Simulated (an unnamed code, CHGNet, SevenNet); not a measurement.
# Equilibrium volume per atom of CdI2 (P3m1, No. 156; start mp-570437; another space group than a measured phase of this formula) at several levels of theory

No measured value is used here.

```csv
level (code),value (Å³/atom)
CHGNet-r²SCAN (CHGNet),38.13
SevenNet-0 (SevenNet),42.31
LDA (unnamed code),(withheld)
PBE (unnamed code),(withheld)
PBEsol (unnamed code),35.85
PBE-D3(BJ) (unnamed code),35.45
PBE-D4 (unnamed code),35.35
```

**Question.** Some entries are withheld; supply them.

**Answer.** 
- LDA (unnamed code), value (Å³/atom): 33.32
- PBE (unnamed code), value (Å³/atom): 41.89

CHGNet-r²SCAN, SevenNet-0, LDA, PBE, PBEsol, PBE-D3(BJ), PBE-D4: the relaxation could not lower the start's symmetry, so the cell can be a saddle point above a distorted one. The unnamed code's density-functional and Hartree–Fock values are scalar-relativistic unless marked +SOC, with PAW data made under PBE.

Machine-learned potentials (CHGNet-r²SCAN, SevenNet-0) are trained on DFT data, which may include these solids.

A start named mp-… is a Materials Project structure, which can be a computed phase never made.
